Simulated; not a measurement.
**Computed paths: interstitial H in 3C silicon carbide with all lengths changed by -1 %, charge state +1**

Defect: interstitial H in 3C silicon carbide with all lengths changed by -1 %, charge state +1. All values below come from PBE, PAW (plane waves to 420 eV).

Settings: 64 host sites, the strained lattice (strain from the relaxed PBE one, atoms relaxed), a 2×2×2 k-point mesh shifted by half a step, smearing 0.01 eV, spin-restricted, no image-charge correction. No zero-point or tunnelling terms. The charge state is imposed; whether it is stable for some Fermi level was not computed. Sites that were not tried may lie lower.

Barriers: single points on a 3×3×3 k-point mesh shifted by half a step at the bands' geometries.

```csv
Route,Start site over the lowest site run (eV),Hop (Å),Forward barrier (eV),Backward barrier (eV),Neighbours at the start,Neighbours at the saddle,Saddle order,"Forward, on the band's own sampling (eV)"
H moves alone to another site,0.00,1.82,0.17,0.17,"C at 1.12, 2 C at 2.18; 2 Si at 1.93, Si at 2.03 Å",C at 1.11; 2 Si at 1.72 Å,"not checked, on a symmetry element",0.17
H moves alone to another site,0.00,1.12,0.48,0.48,"C at 1.12, 2 C at 2.18; 2 Si at 1.93, Si at 2.03 Å",2 C at 1.49; Si at 1.64 Å,"not checked, on a symmetry element",0.48
```

Paths come from climbing-image nudged elastic band runs. Of the routes that converged and passed our checks, the lowest saddle point lies 0.17 eV above the lowest of the sites run (H moves alone to another site). In this hop H swings round the C atom it is bound to, so the hop alone doesn't carry H through the crystal; the 0.48 eV hop passes H from one C atom to another. Other sites, such as split forms, and other routes may lie lower. A band can be held on a symmetry element, so unchecked saddle points there may be too high. A further band (H moves alone to another site, 1.10 Å) gave 0.48 eV forward on its own sampling, 0.48 eV above the lowest site run, but a shoulder points to a second hump between its images, so it is not taken as a result.
